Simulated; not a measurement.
A structure of SiC-ML on SiC-ML (facing C atop C, which symmetry holds and which is mostly a maximum against sliding; SiC-ML a predicted or substrate-bound sheet, here free) off equilibrium:

```yaml
crystal:
  lattice:
    - [3.09123, 0.00000, 0.00000]
    - [-1.54562, 2.67709, 0.00000]
    - [0.00000, 0.00000, 21.35000]
  atoms:
    - { symbol: Si, position: [0.33333, 0.66667, 0.42155] }
    - { symbol: C, position: [0.66667, 0.33333, 0.42155] }
    - { symbol: Si, position: [0.00000, 0.00000, 0.57845] }
    - { symbol: C, position: [0.66667, 0.33333, 0.57845] }
```

Level of theory: PBE+D3(BJ) (plane waves to 420 eV, PAW). Spin–orbit coupling is left out. Its k-point mesh 12×12×1, Fermi–Dirac width 0.01 eV. A dipole correction is on.

What forces act on the atoms (eV/Å, in the order given)?


```
atom     Fx     Fy      Fz
----  -----  -----  ------
Si1   0.000  0.000  -0.195
C2    0.000  0.000  -0.223
Si3   0.000  0.000   0.196
C4    0.000  0.000   0.221
```
